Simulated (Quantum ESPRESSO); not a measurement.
Output of a Quantum ESPRESSO run (abridged):

```
     G-vector sticks info
     --------------------
     sticks:   dense  smooth     PW     G-vecs:    dense   smooth      PW
     Sum         595     595    169                80609    80609   12529

     bravais-lattice index     =            0
     lattice parameter (alat)  =       6.0134  a.u.
     unit-cell volume          =    1282.9479 (a.u.)^3
     number of atoms/cell      =            4
     number of atomic types    =            1
     number of electrons       =        48.00
     number of Kohn-Sham states=           29
     kinetic-energy cutoff     =      60.0000  Ry
     charge density cutoff     =     240.0000  Ry
     scf convergence threshold =      1.0E-10
     mixing beta               =       0.3000
     number of iterations used =            8  local-TF  mixing
     Exchange-correlation= SLA  PW   NOGX NOGC
                           (   1   4   0   0   0   0   0)

     crystal axes: (cart. coord. in units of alat)
               a(1) = (   1.000000   0.000000   0.000000 )
               a(2) = (  -0.500000   0.866025   0.000000 )
               a(3) = (   0.000000   0.000000   6.812632 )

     reciprocal axes: (cart. coord. in units 2 pi/alat)
               b(1) = (  1.000000  0.577350 -0.000000 )
               b(2) = (  0.000000  1.154701  0.000000 )
               b(3) = (  0.000000 -0.000000  0.146786 )

     ./Hf.upf
     Pseudo is Norm-conserving + core correction, Zval = 12.0
     Using radial grid of 1618 points,  8 beta functions with:

     atomic species   valence    mass     pseudopotential
     Hf               12.00   178.49000     Hf( 1.00)

     No symmetry found

   Cartesian axes

     site n.     atom                  positions (alat units)
         1        Hf     tau(   1) = (   0.0085780   0.0031367   4.6134057  )
         2        Hf     tau(   2) = (  -0.0070835   0.0005811   3.0065850  )
         3        Hf     tau(   3) = (   0.0017720   0.5807012   2.2012228  )
         4        Hf     tau(   4) = (   0.4967335   0.2816063   3.8040513  )

     number of k points=    25  Gaussian smearing, width (Ry)=  0.0037
                       cart. coord. in units 2pi/alat
        k(    1) = (   0.0000000   0.0000000   0.0000000), wk =   0.0408163
        k(    2) = (   0.0000000   0.1649572   0.0000000), wk =   0.0816327
        k(    3) = (   0.0000000   0.3299145   0.0000000), wk =   0.0816327
   [... 22 lines left out ...]

     Dense  grid:    80609 G-vectors     FFT dimensions: (  30,  30, 216)

     Initial potential from superposition of free atoms

     starting charge      47.9941, renormalised to      48.0000

     negative rho (up, down):  2.106E-05 0.000E+00

     Self-consistent Calculation

     iteration #  1     ecut=    60.00 Ry     beta= 0.30
     Davidson diagonalization with overlap
     ethr =  1.00E-02,  avg # of iterations =  2.5

     total energy              =    -451.40707928 Ry
     estimated scf accuracy    <       3.21025486 Ry

     iteration #  2     ecut=    60.00 Ry     beta= 0.30
     Davidson diagonalization with overlap
     ethr =  6.69E-03,  avg # of iterations =  1.0

     total energy              =    -451.34011179 Ry
     estimated scf accuracy    <       1.15931195 Ry

     iteration #  3     ecut=    60.00 Ry     beta= 0.30
     Davidson diagonalization with overlap
     ethr =  2.42E-03,  avg # of iterations =  1.0

     total energy              =    -451.37617585 Ry
     estimated scf accuracy    <       0.16762499 Ry

   [... 20 blocks of this kind left out ...]

     iteration # 24     ecut=    60.00 Ry     beta= 0.30
     Davidson diagonalization with overlap
     ethr =  8.41E-13,  avg # of iterations =  1.5

     total energy              =    -451.37578905 Ry
     estimated scf accuracy    <          1.4E-10 Ry

     iteration # 25     ecut=    60.00 Ry     beta= 0.30
     Davidson diagonalization with overlap
     ethr =  3.01E-13,  avg # of iterations =  2.3

     End of self-consistent calculation

          k = 0.0000 0.0000 0.0000 ( 10139 PWs)   bands (ev):

   -57.7994 -57.7727 -57.3184 -57.2822 -26.5927 -26.5419 -26.1147 -26.0914
   -26.0903 -26.0404 -26.0379 -25.7249 -25.6765 -25.6725 -25.6134 -25.6098
    -2.4327  -1.4593  -0.2830   0.5650   4.3111   4.4702   4.7552   4.9945
     5.4977   5.5394   5.5436   5.6595   5.6694

          k = 0.0000 0.1650 0.0000 ( 10105 PWs)   bands (ev):

   -57.7923 -57.7656 -57.3099 -57.2765 -26.5621 -26.5242 -26.2168 -26.1675
   -26.1181 -26.0844 -26.0651 -25.8073 -25.7171 -25.7069 -25.7031 -25.6311
    -1.8363  -0.8842   0.3041   1.1752   4.1016   4.2255   4.3850   4.6667
     4.9608   5.0978   5.4009   5.7517   6.0270

   [... 23 blocks of this kind left out ...]

     the Fermi energy is     4.3834 ev

!    total energy              =    -451.37578905 Ry
     estimated scf accuracy    <          4.7E-11 Ry
     smearing contrib. (-TS)   =      -0.00080698 Ry
     internal energy E=F+TS    =    -451.37498207 Ry

     The total energy is F=E-TS. E is the sum of the following terms:
     one-electron contribution =   -1909.55827196 Ry
     hartree contribution      =     952.59830033 Ry
     xc contribution           =    -112.68033327 Ry
     ewald contribution        =     618.26532284 Ry

     convergence has been achieved in  25 iterations

     Forces acting on atoms (cartesian axes, Ry/au):

     atom    1 type  1   force =    -0.00151922   -0.00102459   -0.04549370
     atom    2 type  1   force =     0.00190891   -0.00003148   -0.02954115
     atom    3 type  1   force =    -0.00123353   -0.00039672    0.04030901
     atom    4 type  1   force =     0.00084383    0.00145279    0.03472583

     Total force =     0.076056     Total SCF correction =     0.000012

          total   stress  (Ry/bohr**3)                   (kbar)     P=      -55.19
  -0.00037545   0.00000396  -0.00000363          -55.23        0.58       -0.53
   0.00000396  -0.00038478  -0.00000079            0.58      -56.60       -0.12
  -0.00000363  -0.00000079  -0.00036522           -0.53       -0.12      -53.73

   JOB DONE.
```

Question: Reconstruct the input of this run.

Answer: Other spellings and defaults could give the same log, and not every line can be read from it. The input that was run (DFT, LDA (PW92), plane waves, PseudoDojo standard norm-conserving (LDA) pseudopotentials):

```fortran
&CONTROL
    calculation = 'scf'
    prefix = 'pwscf'
    outdir = './out'
    pseudo_dir = './'
    tprnfor = .true.
    tstress = .true.
/
&SYSTEM
    ibrav = 0
    nat = 4
    ntyp = 1
    ecutwfc = 60
    occupations = 'smearing'
    smearing = 'gauss'
    degauss = 0.0036749
/
&ELECTRONS
    conv_thr = 1.0d-10
    mixing_beta = 0.3
    mixing_mode = 'local-TF'
/
ATOMIC_SPECIES
Hf   178.4900  Hf.upf
ATOMIC_POSITIONS {crystal}
Hf    0.01038900    0.00362200    0.67718400
Hf   -0.00674800    0.00067100    0.44132500
Hf    0.33704000    0.67053600    0.32310900
Hf    0.65931900    0.32517100    0.55838200
K_POINTS {automatic}
7 7 1  0 0 0
CELL_PARAMETERS {angstrom}
   3.18216200     0.00000000     0.00000000
  -1.59108100     2.75583300     0.00000000
   0.00000000     0.00000000    21.67890000
```

The starting cell was generated: these elements placed on a structure prototype, without a prior relaxation; it need not be a known phase or ordering of this composition. The slab is cut from that crystal, and its faces are unrelaxed. Its atoms were displaced at random. Forces in this geometry exceed 1 eV/Å.
